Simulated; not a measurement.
## PbS, pressure series

The parent structure is PbS in the rock salt structure (space group Fm-3m, No. 225; a = 6.0091 Å).

Cell and atoms are relaxed at each pressure.

Method: PBE (PAW, no SOC).

Notes on the quantities. enthalpy: H = E + PV relative to the base's energy.

```json
[
 {"change": "base", "band gap": "0.49 eV", "electron mass": "0.16 mₑ (at L)", "enthalpy": "–"},
 {"change": "pressure −2 GPa", "band gap": "0.62 eV", "electron mass": "0.19 mₑ along k, 0.16 mₑ across (at L)", "enthalpy": "-0.35 eV/atom"},
 {"change": "pressure −1 GPa", "band gap": "0.56 eV", "electron mass": "0.17 mₑ along k, 0.16 mₑ across (at L)", "enthalpy": "-0.17 eV/atom"},
 {"change": "pressure 0.3 GPa", "band gap": "0.47 eV", "electron mass": "–", "enthalpy": "+0.05 eV/atom"},
 {"change": "pressure 0.7 GPa", "band gap": "0.45 eV", "electron mass": "0.14 mₑ along k, 0.16 mₑ across", "enthalpy": "+0.12 eV/atom"},
 {"change": "pressure 1.5 GPa", "band gap": "0.40 eV", "electron mass": "0.13 mₑ along k, 0.16 mₑ across", "enthalpy": "+0.25 eV/atom"},
 {"change": "pressure 3 GPa", "band gap": "0.31 eV", "electron mass": "0.11 mₑ along k, 0.16 mₑ across", "enthalpy": "+0.49 eV/atom"},
 {"change": "pressure 5 GPa", "band gap": "0.20 eV", "electron mass": "0.070 mₑ along k, 0.15 mₑ across", "enthalpy": "+0.81 eV/atom"}
]
```

Spin-orbit coupling, missing from these runs, lowers the conduction band of PbS at L by an amount comparable to the gaps listed. With it, the PBE gap near zero pressure would be much smaller, the band edges at L could cross under compression, after which the gap would grow again with pressure, and the masses would change too. Load acts through the strain it causes; cell and atoms are relaxed under it. Masses are band curvatures over ±0.01 Å⁻¹ around the edge. Along k means along the line from Γ to the band edge. Whether these cells are dynamically stable was not tested. No other phases were tried under pressure. The base started in Pnma and relaxed to Fm-3m at this level. The trend to read here is that the band edges at L approach each other under pressure, not the gap's absolute size.
